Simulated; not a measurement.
## Defect calculation: Si interstitial started as a split pair with Si + Ge on the Si site in silicon

The numbers are results of PBE, PAW (plane waves to 420 eV), not measurements. The supercell holds 64 host sites (2×2×2 repeats of the unit cell), with a 2×2×2 shifted k-point sampling for the final energies. Sites at the start: split with Si along <110>; Si 2.37 Å away. Charged cells carry a point-charge image correction with potential alignment at far atoms. Dielectric constants: PBE linear response of the host. Host gap at this level: 0.61 eV. These values are not converged in cell size to better than tenths of an eV. Levels are measured in PBE's own, too narrow, gap. Spin–orbit coupling is left out. Each state is the lowest found from its start.

Formation energies E_f are given with the Fermi level at the valence-band maximum. Chemical conditions: host crystal and elements as references (Δμ(Ge) = 0.00 eV; Ge taken from its element, since no compound that bounds it was computed at this level; only phases computed here count, gases as isolated molecules at 0 K). Reference phases: Ge: germanium.

| charge | moment (μB) | point group | largest move off a lattice site (Å) | image correction with alignment (eV) | E_f, host crystal and elements as references (eV) |
|---|---|---|---|---|---|
| +1† | quenched | – | 0.16 | 0.36 | – |
| 0 | not spin-polarised | Cs | 0.16 | 0.00 | 3.58 |
| −1† | quenched | – | 0.22 | -0.12 | – |

† Not settled in this cell, so no level is given: charge +1: a level filled in part, carriers not clearly localised; charge −1: a level filled in part, carriers not clearly localised, level within 0.1 eV of a band edge or past it.

Point groups are those of the whole cell at tolerances of 0.03 and 0.1 Å ("near" where only the looser one holds); none is given for unsettled states.

Starting moments that weren't kept: charge +1 began with 1 μB and ended with 0.0; charge −1 began with 1 μB and ended with 0.0.

Flagged in the runs: a strain field that reaches the edge of the cell.
